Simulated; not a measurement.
Start from Ru in the hcp (Mg type) structure (space group P6_3/mmc, No. 194; a = 2.722 Å, c = 4.294 Å; relaxed with 0.1 eV smearing). Axes: x lies along a and z along c of the hexagonal cell.

Level of theory: PBE, spin-orbit coupling left out, earlier PAW set.

Base values:

The shortest interatomic distance is 2.661 Å and the band gap is zero.

It is then changed as follows: a pure shear with ε_xy = ε_yx = 0.0226, atoms relaxed at fixed cell.

Q: What does the calculation give for the stress after the change?

A: The stress (xx, yy, zz, yz, xz, xy; compression positive) comes out as (0.5, 1.2, 0.1, 0.0, 0.0, -8.6) GPa.

Q: Predict the new shortest interatomic distance.

A: The shortest interatomic distance falls by 0.0095 Å to 2.651 Å.

Q: What happens to the energy relative to the base?

A: The energy grows by 17 meV/atom.

Q: What happens to the band gap?

A: The band gap is still zero.

The cells carry an imposed strain or load. Whether these cells are dynamically stable was not tested. The final runs are not spin-polarised.
